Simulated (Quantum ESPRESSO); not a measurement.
**σxx against uniaxial strain in zinc-blende BP (space group 216): C11 (Quantum ESPRESSO, PBE)**

```yaml
crystal:
  lattice:
    - [0.00000, 2.27486, 2.27486]
    - [2.24074, 0.00000, 2.27486]
    - [2.24074, 2.27486, 0.00000]
  atoms:
    - { symbol: B, position: [0.00000, 0.00000, 0.00000] }
    - { symbol: P, position: [0.75000, 0.75000, 0.75000] }
```

Method: PBE, PSlibrary PAW (PBE) pseudopotentials (plane waves; Quantum ESPRESSO). Settings: ecutwfc = 65 Ry; ecutrho = 455 Ry; occupations = smearing; smearing = fd; degauss = 0.000734986 Ry; potentials = {B: B.pbe-n-kjpaw_psl.1.0.0.UPF, P: P.pbe-n-kjpaw_psl.1.0.0.UPF}; K_POINTS = automatic 14 14 14 0 0 0; conv_thr = 1e-10 Ry. The cell above is the first row's. The rows stretch one cube axis (x) by the strain ε and hold the other two. Stress is positive in tension. In all rows fractional positions and the k mesh are held.

```
ε (%)  σxx (GPa)
-----  ---------
-1.5           ?
-1.0       -3.40
-0.5       -1.68
0.0         0.03
0.5         1.72
1.0         3.39
1.5         5.04
2.0         6.67
```

Fit σxx against ε with a parabola, and predict the withheld value at ε = -1.5.

Least squares gives σxx = 0.031 + 3.3955·ε - 0.0376·ε². Residuals (row less fit): 0.002, -0.004, -0.001, 0.001, 0.001, 0.000, -0.002; standard error 0.002 (degrees of freedom: 4). The slope at ε = 0, 3.3955 GPa per cent, gives C11 ≈ 100 × 3.3955 = 340 GPa, for the static lattice. At the withheld row, σxx = 0.031 + 3.3955 × (-1.5) - 0.0376 × (-1.5)² = -5.147 GPa. The calculation gives -5.15 GPa, which the fit meets to the printed digits. The row lies outside the fitted rows, so this is an extrapolation.

Carrying the step between the two nearest rows on in a straight line would have given -5.12, off by 0.03; series whose last step already gives the withheld value aren't shown. The reference cell has the volume at which an earlier scan in this program and functional put its minimum by a fit. The runs keep the symmetry of the cell, so they don't test it for distortions. The unstrained cell stands at a pressure of -0.03 GPa, and the constants belong to that pressure. By symmetry this strain leaves no force on the atoms; the largest in the rows is 0.000 eV/Å. Cutoffs and mesh are single choices, not tested for convergence of this quantity. Series with a scatter that would blur these digits, or in which a gap closes, are not shown. Strain series were run only where this level's volume lies within 10 % of a first guess from the measured size.
